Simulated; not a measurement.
System: double-hcp La. Method: r²SCAN (PAW).

Run with plane-wave cutoff 600 eV, 12×12×4 k mesh (along the axes of the cell as run), Fermi–Dirac smearing 0.1 eV, finite displacements, scalar-relativistic PAW data made under PBE.

Computed at the level's own relaxed cell. Double-hcp is lanthanum's stable form at ambient conditions. The weakly imaginary mode at M comes from a single k mesh and smearing, and is too small to show an instability.

```yaml
crystal:
  lattice:
    - [3.78144, 0.00000, 0.00000]
    - [-1.89072, 3.27483, 0.00000]
    - [0.00000, 0.00000, 12.03901]
  atoms:
    - { symbol: La, position: [0.00000, 0.00000, 0.00000] }
    - { symbol: La, position: [0.00000, 0.00000, 0.50000] }
    - { symbol: La, position: [0.66667, 0.33333, 0.75000] }
    - { symbol: La, position: [0.33333, 0.66667, 0.25000] }
```

Harmonic phonon frequencies (cm⁻¹; i marks an imaginary mode):

```json
[
 {"q point": "Γ", "frequencies": "0 0 0 27 27 31 31 32 32 66 67 69"},
 {"q point": "M", "frequencies": "7i 20 31 40 54 56 64 64 68 73 78 98"},
 {"q point": "A", "frequencies": "18 18 18 18 35 35 35 35 38 38 78 78"}
]
```
